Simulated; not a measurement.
**Reactions and rearrangements of defects in Al (fcc): r2SCAN from PBE**

Each row is products less reactants as written, or the first named less the second. Values in eV. V_X is an empty X site, X_Y an X atom on a Y site, X_i an atom off the sites. For a vacancy, "amid" gives the site's neighbours in the perfect crystal; in the closer pairs (2.6 to 3.0 Å) the solute takes the place of one of them. Rows that turn metallic or change their spin order or moment between the two levels are left out.

Plane-wave PAW calculations with the program, its default PAW set, cutoff 420 eV, 500 eV for r2SCAN. The structures are at rest with PBE, within the held lattices; other levels are single points on them. Neutral cells; Fermi-Dirac smearing of at most 0.10 eV in the solids, energies taken to zero width. The lattices are those relaxed with PBE, so at other levels the solids can be strained, which adds to the spread. A dispersion term (D3(BJ), or D4 for r2SCAN) was computed beside these levels and is taken off wherever the name lacks it. Nuclei at rest; no vibrational terms. Spin-orbit coupling is left out. Values are for these cell sizes.
- A cell is symmetric and got no random move, so less symmetric positions weren't tried (all rows).
- A relaxation starts from a structure prepared with the learned potential CHGNet (all rows).
- A relaxation runs on a coarser mesh than the energies (all rows).

```tsv
system	spin state with PBE	PBE	r2SCAN
1. Al:H_i (H_i amid 6 Al) less Al:H_i (H_i amid 4 Al), 108 sites	solids without spin	0.11	0.13
2. Al:In_Al + V_Al (V_Al amid 12 Al; 2.6 Å apart) less Al:In_Al + V_Al (V_Al amid 12 Al; 4.0 Å apart), 64 sites	solids without spin	-0.24	-0.26
3. Al:Os_Al + V_Al (V_Al amid 12 Al; 4.0 Å apart) less Al:Os_Al + V_Al (V_Al amid 12 Al; 3.0 Å apart), 64 sites	solids without spin	-0.09	-0.11
4. Al:Ru_Al + V_Al (V_Al amid 12 Al; 3.0 Å apart) less Al:Ru_Al + V_Al (V_Al amid 12 Al; 4.0 Å apart), 64 sites	solids without spin	0.11	0.14
5. Al:Hf_Al + V_Al (V_Al amid 12 Al; 2.8 Å apart) less Al:Hf_Al + V_Al (V_Al amid 12 Al; 4.0 Å apart), 64 sites	solids without spin	0.31	0.32
6. Al:Pd_Al + V_Al (V_Al amid 12 Al; 2.9 Å apart) less Al:Pd_Al + V_Al (V_Al amid 12 Al; 3.9 Å apart), 64 sites	solids without spin	-0.03	___
```

### Question
Fit a straight line of the r2SCAN value against the PBE value to the complete rows and predict the withheld entry. Take the line through the origin.

### Answer
With x = the PBE value and y = the r2SCAN value, the five complete rows give Σx = 0.20, Σy = 0.22, Σx² = 0.1860, Σxy = 0.2012. A row's sign hangs on the direction in which it is written, so the line goes through the origin, with slope b = Σxy/Σx² = 1.082. The fitted rows themselves scatter about the line by 0.01 eV (root mean square; median size 0.01), most for row 4 (0.02). For row 6, x = -0.03 gives y = (1.082) × (-0.03) = -0.03 eV. The run itself gives -0.03 eV, so the line misses by 0.00 eV.
